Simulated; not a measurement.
A stack in vacuum: In-slab (√3×√3) on MoS2 (√3×√3), started at parallel, shifted by (1/3,2/3) (MoS2 trigonal-prismatic (1H); the planes next to the gap being S below and In above; layers strained to one cell); the local minimum reached from a spacing of 2.9 Å, and another start can end elsewhere.

Computed with PBE+D3(BJ) (plane waves to 420 eV, PAW). No spin–orbit coupling; the runs are not spin-polarised. Its k-point mesh 9×9×1, Fermi–Dirac width 0.05 eV. A dipole correction is on.

Predict its spacing, binding and band alignment.

gap between facing atomic planes: 3.06 Å
step of the vacuum level across the stack (top less bottom): -0.65 eV
in-plane strain of In-slab against the same thin slab relaxed alone: -4.7 %
interaction energy of the frozen layers: -34.7 meV/Å²
interaction energy without the D3 term at this geometry: +2.1 meV/Å²
work functions of the lower and upper faces: 4.50 and 3.86 eV
electron and hole barriers of MoS2, by shifting the isolated sheet's edges rigidly with the potential inside it: 0.34 and 1.44 eV
work function of the free In-slab face: 3.89 eV
electron barrier by the Schottky–Mott rule, from the layers frozen as in the stack: -0.24 eV
